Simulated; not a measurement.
```xyz
6
Lattice="0.0000 4.3387 4.3387 4.3387 0.0000 4.3387 4.3387 4.3387 0.0000" Properties=species:S:1:pos:R:3 pbc="T T T"
La     6.5081     6.5081     6.5081
La     4.3387     4.3387     4.3387
Mg     3.2540     3.2540     1.0847
Mg     3.2540     1.0847     3.2540
Mg     1.0847     1.0847     1.0847
Mg     1.0847     3.2540     3.2540
```

The numbers are results of PBEsol, DFPT electron-phonon coupling, linearised Boltzmann equation (plane waves, PAW, scalar-relativistic), not measurements. Cell: relaxed with this functional, without spin-orbit coupling.

Problem. What phonon-limited resistivity does this give at 300 K?

Solution. 65 μΩ·cm.

A metal at this level (no band gap). Only scattering by harmonic phonons is included (no impurities, grain boundaries, electron-electron scattering or thermal expansion). Spin-orbit coupling is left out. The run warned that the eigensolver left some states short of its tolerance. Halving the electron mesh (16x16x16) moves the resistivity by up to 1 % at 300 K. Smearing 0.20 eV; phonons on a 3x3x3 q mesh, which this run doesn't test.

Formula and space group known from diffraction (Crystallography Open Database), not checked to be the room-temperature form: Mg2La (Fd-3m).
